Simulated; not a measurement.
The reference is AgI in the zinc blende structure (space group F-43m, No. 216; a = 6.6283 Å). Axes: x, y, z lie along the cube axes.

Computed with PBE (plane waves to 420 eV, PAW, no SOC).

Free-standing slabs (2 atom(s) a layer) normal to [110] with 15 Å of vacuum; in-plane cell held at bulk.

One change was made to it. Results:

The valence-band top at Γ (three highest levels, from the VBM) goes from 0.00, 0.00, 0.00 eV to 0.00, -0.04, -0.14 eV; the gap character amounts to direct at Γ; the band gap increases by 0.27 eV to 1.61 eV; the excess energy per area of both faces (slab less bulk energy over the cell's area: twice a surface energy) is 0.15 J/m².

Problem. Name the change that was made.
A. 4 layers
B. 7 layers
C. 3 layers
D. 6 layers

Solution. B, 7 layers. For comparison, the band gap in the other runs: 6 layers gives 1.66 eV; 4 layers gives 1.83 eV; 3 layers gives 1.96 eV.

The excess energy carries the mismatch between the slab's and the bulk's meshes. With I present, leaving out spin-orbit coupling can change the band edges. Whether these cells are dynamically stable was not tested. k-point labels follow each cell's own Brillouin zone.

The program is a first-principles code.
